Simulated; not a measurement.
A structure of (Li,Ag)Br alloy cell AgLi7Br8 (rock salt start) off equilibrium:

```yaml
crystal:
  lattice:
    - [0.00000, 5.55309, 5.55309]
    - [5.55309, 0.00000, 5.55309]
    - [5.55309, 5.55309, 0.00000]
  atoms:
    - { symbol: Li, position: [0.00000, 0.00000, 0.00000] }
    - { symbol: Li, position: [0.00000, 0.00000, 0.50000] }
    - { symbol: Li, position: [0.00000, 0.50000, 0.00000] }
    - { symbol: Li, position: [0.00000, 0.50000, 0.50000] }
    - { symbol: Li, position: [0.50000, 0.00000, 0.00000] }
    - { symbol: Li, position: [0.50000, 0.00000, 0.50000] }
    - { symbol: Ag, position: [0.50000, 0.50000, 0.00000] }
    - { symbol: Li, position: [0.50000, 0.50000, 0.50000] }
    - { symbol: Br, position: [0.24510, 0.24510, 0.25490] }
    - { symbol: Br, position: [0.25000, 0.25000, 0.75000] }
    - { symbol: Br, position: [0.24510, 0.75490, 0.25490] }
    - { symbol: Br, position: [0.24510, 0.75490, 0.74510] }
    - { symbol: Br, position: [0.75490, 0.24510, 0.25490] }
    - { symbol: Br, position: [0.75490, 0.24510, 0.74510] }
    - { symbol: Br, position: [0.75000, 0.75000, 0.25000] }
    - { symbol: Br, position: [0.75490, 0.75490, 0.74510] }
```

The numbers are results of PBE (plane waves to 420 eV, PAW), not measurements. No spin–orbit coupling. Its k-point mesh 4×4×4, Fermi–Dirac width 0.01 eV.

What forces act on the atoms (eV/Å, in the order given), and what is the pressure?


```json
[
 {"atom": "Li1", "Fx": "0.000", "Fy": "0.000", "Fz": "0.000"},
 {"atom": "Li2", "Fx": "0.000", "Fy": "0.000", "Fz": "0.000"},
 {"atom": "Li3", "Fx": "0.000", "Fy": "0.000", "Fz": "0.000"},
 {"atom": "Li4", "Fx": "0.000", "Fy": "0.000", "Fz": "0.000"},
 {"atom": "Li5", "Fx": "0.000", "Fy": "0.000", "Fz": "0.000"},
 {"atom": "Li6", "Fx": "0.000", "Fy": "0.000", "Fz": "0.000"},
 {"atom": "Ag7", "Fx": "0.000", "Fy": "0.000", "Fz": "0.000"},
 {"atom": "Li8", "Fx": "0.000", "Fy": "0.000", "Fz": "0.000"},
 {"atom": "Br9", "Fx": "0.000", "Fy": "0.000", "Fz": "-0.107"},
 {"atom": "Br10", "Fx": "0.000", "Fy": "0.000", "Fz": "0.000"},
 {"atom": "Br11", "Fx": "0.107", "Fy": "0.000", "Fz": "0.000"},
 {"atom": "Br12", "Fx": "0.000", "Fy": "-0.107", "Fz": "0.000"},
 {"atom": "Br13", "Fx": "0.000", "Fy": "0.107", "Fz": "0.000"},
 {"atom": "Br14", "Fx": "-0.107", "Fy": "0.000", "Fz": "0.000"},
 {"atom": "Br15", "Fx": "0.000", "Fy": "0.000", "Fz": "0.000"},
 {"atom": "Br16", "Fx": "0.000", "Fy": "0.000", "Fz": "0.107"}
]
```

Pressure: 0.41 GPa.
